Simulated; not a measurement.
System: SnSe (Cmcm, No. 63, 4 atoms in the cell; start mp-2168; a measured phase of this formula has another space group). Method: r²SCAN (plane waves, PAW).

Run with plane-wave cutoff 560 eV, 8×8×8 k mesh, Fermi–Dirac smearing 0.01 eV, scalar-relativistic PAW data made under PBE.

Cell (relaxed at this level):

```cif
data_Se4Sn4
_chemical_formula_sum 'Sn4 Se4'
_space_group_name_H-M_alt 'Cmcm'
_space_group_IT_number 63
_space_group_name_Hall '-C 2c 2'
_cell_length_a 4.27186
_cell_length_b 12.02289
_cell_length_c 4.26016
_cell_angle_alpha 90.000
_cell_angle_beta 90.000
_cell_angle_gamma 90.000
loop_
_atom_site_label
_atom_site_type_symbol
_atom_site_symmetry_multiplicity
_atom_site_Wyckoff_symbol
_atom_site_fract_x
_atom_site_fract_y
_atom_site_fract_z
_atom_site_occupancy
Sn1 Sn 4 c 0.00000 0.12847 0.25000 1
Se1 Se 4 c 0.00000 0.35308 0.25000 1
```
(The calculation used a cell of 4 atoms; values per cell refer to that cell.)

Give the computed band gap and Γ–Γ gap.


* **band gap**: 0.54 eV (on the SCF k mesh)
* **Γ–Γ gap**: 4.48 eV

Note: the relaxation could not lower the start's symmetry, so the cell can be a saddle point above a distorted one; the cell has widely spaced layers and the level no dispersion term, so their spacing and the moduli can rest on weak binding.

Spin–orbit coupling is not included.

Cost on a shared machine: around 110 core-seconds (rough).

A start named mp-… is a Materials Project structure, which need not be a measured phase.

The program is a quantum-chemistry and plane-wave code.
